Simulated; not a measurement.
A self-consistent single point of NbCrF6 (I4mm, 8 atoms in the cell) with the unnamed code.

Method: PBEsol, default PAW files made with PBE (plane waves; the unnamed code).

```
NbCrF6
1.0
   -2.86911     2.86911     4.33033
    2.86911    -2.86911     4.33033
    2.86911     2.86911    -4.33033
Nb Cr F
1 1 6
Direct
  0.00577   0.00577   0.00000
  0.50000   0.50000   0.00000
  0.77677   0.77677   0.00000
  0.22323   0.22323   0.00000
  0.25152   0.25152   0.50304
  0.74848   0.74848   0.49696
  0.25152   0.74848   0.00000
  0.74848   0.25152   0.00000
```
Moments meant for the start (each program seeds them in its own way; μB, in the order of the atoms Nb Cr F F F F F F): 0.0 3.0 0.0 0.0 0.0 0.0 0.0 0.0.

Reference input (self-consistent single point, DFT, PBEsol, plane waves, default PAW files made with PBE): basis.ecutwfc = 420 eV; kpoints.mp_grid.grid = 4 4 4; hamiltonian.xc = pbesol; hamiltonian.pseudopotentials = {kind: paw} (the program's default PAW files); magnetization.spin_polarized = true; scf.occupations.method = gaussian; scf.occupations.width = 0.1 eV. This run's input differs from it in these lines:

Unnamed-code input:
```diff
@@ -17,3 +17,3 @@
 kpoints:
-  mp_grid: { grid: [4, 4, 4] }
+  mp_grid: { grid: [9, 9, 9] }
 hamiltonian:
@@ -24,3 +24,3 @@
 scf:
-  occupations: { method: gaussian, width: 0.1 }
+  occupations: { method: gaussian, width: 0.02 }
 output:
```

The program printed (abridged):

```
SCF iter   1: F=—  HF=-12658.408791 eV  |F-HF|=—  |Δ(HF+E_count)|=         —  Δρ=1.32e-1 (↑1.32e-1 ↓4.22e-2)  dr2=3.01e1  dr2_m=6.11e0  M=5.000 μB ∫|m|=5.001 μB  β_m=0.30  ethr=3.10e-3  ⟨swp⟩=6.2  Hψ=24523  notcnv=0  defer=2
Mixer restart at iter 1: flushing history
all-band conjugate gradients solve this SCF's bands
preconditioner: auto → Resta (q_TF=auto, 2.417 Å⁻¹)
   [... lines left out ...]
SCF iter  21: F=—  HF=-12651.491818 eV  |F-HF|=—  |Δ(HF+E_count)|=   4.41e-8  Δρ=7.33e-6 (↑7.33e-6 ↓4.42e-6)  dr2=6.09e-8  dr2_m=2.98e-8  M=3.045 μB ∫|m|=4.858 μB  β_m=0.44  ethr=3.10e-10  ⟨swp⟩=2.0  Hψ=8029  notcnv=0  defer=331
SCF iter  22: F=-12651.491818 eV  HF=-12651.491818 eV  |F-HF|=4.91e-10  |Δ(HF+E_count)|=   3.32e-9  Δρ=1.08e-6 (↑1.08e-6 ↓1.02e-6)  dr2=1.27e-9  dr2_m=9.89e-10  M=3.045 μB ∫|m|=4.858 μB  ethr=8.83e-11  ⟨swp⟩=7.6  Hψ=23699  notcnv=0
SCF 1 converged in 22 iterations: F = -12651.491818 eV  dr2 = 1.27e-9
this state was not tested for a lower state beside it, because too few of the mixer's solves of this state at the end of the SCF gave a reading for the test …
Magnetization: 3.0455 μB (36.0227 up, 32.9773 down)
Absolute magnetization: 4.8649 μB (∫|ρ↑−ρ↓|, with the PAW one-centre terms)
Spin contamination: 0.9063 ħ² per cell (⟨S²⟩ above its minimum at these occupations)
Per-site moments (μB) at R_I (Å): [(-0.3768666075494426, 0.776870867928375), (3.0719205650170256, 0.8317774262962895), (0.02987229628964871, 0.8181192574541251), (0.02949818507821137, 0.776870867928375), (-0.01841573973861675, 0.8317774262962895), [...]
Free energy (F): -12651.491818 eV
   [... lines left out ...]
Fermi energy:    4.538236 eV
   [... lines left out ...]
  atom   8  F      0.04531455    -0.04531455     0.04014993
--- Stress (GPa, compression-positive) ---
       -5.204857       0.000000      -0.000000
        0.000000      -5.204857      -0.000000
       -0.000000      -0.000000      -2.718910
  P = ⅓ Tr σ = -4.3762 GPa (-43.762 kbar)
  The stress holds the Pulay correction. Without it, at fixed plane waves, as pw.x and ABINIT print it: P = -4.9296 GPa
```

The run converged in 22 iterations. Against the reference run the free energy stays essentially unchanged (within 1 meV/atom), the pressure moves little (-4.37 to -4.38 GPa), the largest force goes from 1.641 to 1.630 eV/Å and the size of the net moment hardly changes (0.39 to 0.38 μB/atom).

The starting cell comes from a database of computed structures (which also holds hypothetical and non-ambient phases and stackings), without a prior relaxation at this level. Its lattice was rescaled by up to half a per cent. One atom was moved a little off its site on purpose. The magnetic order is the one reached from the typed start; others were not searched systematically. With a pressure of about -4 GPa the cell is away from its equilibrium volume at this level. Forces in this geometry exceed 1 eV/Å. The unnamed code's pressure includes its estimate of the finite-basis (Pulay) stress. Without the estimate this run gives -4.93 GPa.

Cost on one core of a shared machine: roughly 4 min.
